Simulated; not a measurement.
**Sn, element substitutions**

The reference is Sn (space group I4_1/amd, No. 141).

```cif
data_Sn2
_chemical_formula_sum 'Sn2'
_space_group_name_H-M_alt 'P 1'
_space_group_IT_number 1
_cell_length_a 4.50146
_cell_length_b 4.50146
_cell_length_c 4.50146
_cell_angle_alpha 97.314
_cell_angle_beta 97.314
_cell_angle_gamma 138.192
loop_
_space_group_symop_operation_xyz
  'x, y, z'
loop_
_atom_site_label
_atom_site_type_symbol
_atom_site_fract_x
_atom_site_fract_y
_atom_site_fract_z
_atom_site_occupancy
Sn1 Sn 0.75000 0.25000 0.50000 1
Sn2 Sn 0.00000 0.00000 0.00000 1
```

Each row replaces one element on all its sites; cell and atoms are relaxed. The CIF gives the primitive cell; a and c/a in the table are those of the conventional tetragonal cell.

Calculations: Kohn–Sham DFT with the PBE functional, run with PAW and 420 eV plane waves, no spin-orbit coupling.

```tsv
change	c/a ratio	lattice parameter a
base	0.540	594.7 pm
Sn → Ru	0.590	472.0 pm
Sn → Zn	0.488	521.6 pm
Sn → Ti	0.563	498.6 pm
Sn → Ir	…	…
```

Complete the table.


- Sn → Ir, c/a ratio: 0.567
- Sn → Ir, lattice parameter a: 485.4 pm

Relaxations started from symmetric cells, and stability against distortions was not tested. As relaxed here, Ru, Zn, Ti and Ir are hypothetical phases, not in the database extracts checked. The final runs are not spin-polarised.
